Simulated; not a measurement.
NiAl (1 1 0) on rock-salt MgO (0 0 1) (film strained to the substrate, started from cuts of the bulks and a machine-learned relaxation; slabs Mg32O32 and Al15Ni15)

A periodic stack without vacuum, NiAl (1 1 0) on rock-salt MgO (0 0 1) (film strained to the substrate, started from cuts of the bulks and a machine-learned relaxation; slabs Mg32O32 and Al15Ni15): substrate slab Mg32O32, film Al15Ni15, surface cells [[-4, 0], [-1, -1]] and [[0, 3], [-1, 0]], film strained by -2.0 and +4.0 %, outermost planes MgO/MgO and AlNi/AlNi as cut; both slabs keep the 1:1 formulas of their bulks.

The start was prepared with a machine-learned potential, and the result is one stationary structure, with the in-plane cell held and forces under 0.04 eV/Å. At both interfaces the Al rows lie over the Mg rows and the Ni rows over the O rows. Symmetry keeps this registry, and no sideways shift of the film was tried, so it may be a saddle; the wide spacing and the barriers belong to this registry only.

The numbers are results of PBE (plane waves to 420 eV, PAW), not measurements. No spin–orbit coupling; the runs are not spin-polarised; PBE gaps are too small against experiment. Its k-point mesh 2×9×1, Fermi–Dirac width 0.05 eV.

* **interface area**: 36.2 Å²
* **period**: 29.83 Å
* **heights between the nearest atoms of the two slabs at the two interfaces**: 3.31 and 3.31 Å
* **hole barrier (PBE)**: 0.97 eV
* **electron barrier (PBE)**: 3.49 eV

```
CELL_PARAMETERS angstrom
     12.03106     0.00000     0.00147
      0.00000     3.00776     0.00005
      0.00357    -1.50337    29.83452
ATOMIC_POSITIONS crystal
  Mg 0.75036 0.06573 0.13135
  Mg 0.49999 0.06591 0.13171
  Mg 0.24987 0.06547 0.13083
  Mg 0.00020 0.06529 0.13047
  Mg 0.87343 0.52990 0.05965
  Mg 0.62451 0.53077 0.06138
  Mg 0.37676 0.53040 0.06065
  Mg 0.12590 0.52955 0.05894
  Mg 0.75015 0.13694 0.27386
  Mg 0.49996 0.13697 0.27391
  Mg 0.24989 0.13690 0.27379
  Mg 0.00008 0.13688 0.27374
  Mg 0.87540 0.60124 0.20242
  Mg 0.62520 0.60142 0.20277
  Mg 0.37473 0.60134 0.20263
  Mg 0.12492 0.60117 0.20227
  Mg 0.74960 0.20824 0.41654
  Mg 0.50008 0.20831 0.41669
  Mg 0.25027 0.20814 0.41634
  Mg 0.99980 0.20806 0.41619
  Mg 0.87485 0.67254 0.34510
  Mg 0.62492 0.67260 0.34522
  Mg 0.37511 0.67258 0.34518
  Mg 0.12504 0.67252 0.34505
  Mg 0.75157 0.27958 0.55931
  Mg 0.49910 0.27993 0.56002
  Mg 0.24824 0.27908 0.55831
  Mg 0.00049 0.27871 0.55758
  Mg 0.87464 0.74375 0.48761
  Mg 0.62480 0.74419 0.48849
  Mg 0.37513 0.74401 0.48813
  Mg 0.12501 0.74357 0.48725
  O  0.87535 0.56554 0.13098
  O  0.62518 0.56599 0.13188
  O  0.37489 0.56580 0.13150
  O  0.12500 0.56535 0.13059
  O  0.74906 0.02994 0.05973
  O  0.50059 0.03023 0.06030
  O  0.25128 0.02948 0.05880
  O  0.99966 0.02914 0.05812
  O  0.87515 0.63691 0.27380
  O  0.62507 0.63696 0.27391
  O  0.37489 0.63694 0.27386
  O  0.12497 0.63689 0.27375
  O  0.75040 0.10133 0.20260
  O  0.49992 0.10141 0.20275
  O  0.24973 0.10123 0.20239
  O  0.00021 0.10116 0.20226
  O  0.87460 0.70815 0.41636
  O  0.62479 0.70832 0.41671
  O  0.37527 0.70825 0.41657
  O  0.12508 0.70807 0.41621
  O  0.74985 0.17257 0.34517
  O  0.50003 0.17260 0.34521
  O  0.25011 0.17254 0.34510
  O  0.99993 0.17252 0.34506
  O  0.87594 0.77954 0.55924
  O  0.62534 0.78034 0.56084
  O  0.37372 0.78000 0.56016
  O  0.12441 0.77925 0.55866
  O  0.74965 0.24394 0.48798
  O  0.50000 0.24413 0.48837
  O  0.25011 0.24368 0.48746
  O  0.99982 0.24349 0.48708
  Al 0.31415 0.33623 0.67234
  Al 0.64511 0.33590 0.67169
  Al 0.97849 0.33657 0.67304
  Ni 0.14614 0.83817 0.67624
  Ni 0.47956 0.83929 0.67849
  Ni 0.81204 0.83873 0.67736
  Al 0.14613 0.37033 0.74062
  Al 0.47943 0.37111 0.74218
  Al 0.81207 0.37072 0.74140
  Ni 0.97923 0.87134 0.74264
  Ni 0.31247 0.87150 0.74295
  Ni 0.64593 0.87168 0.74332
  Al 0.97916 0.40460 0.80920
  Al 0.31250 0.40474 0.80948
  Al 0.64584 0.40488 0.80976
  Ni 0.81250 0.90474 0.80948
  Ni 0.14584 0.90430 0.80860
  Ni 0.47916 0.90518 0.81036
  Al 0.81293 0.43876 0.87757
  Al 0.14557 0.43837 0.87679
  Al 0.47887 0.43915 0.87834
  Ni 0.64577 0.93814 0.87632
  Ni 0.97907 0.93780 0.87564
  Ni 0.31253 0.93798 0.87601
  Al 0.64651 0.47291 0.94592
  Al 0.97989 0.47358 0.94727
  Al 0.31085 0.47325 0.94662
  Ni 0.47886 0.97132 0.94273
  Ni 0.81296 0.97075 0.94160
  Ni 0.14544 0.97019 0.94047
```
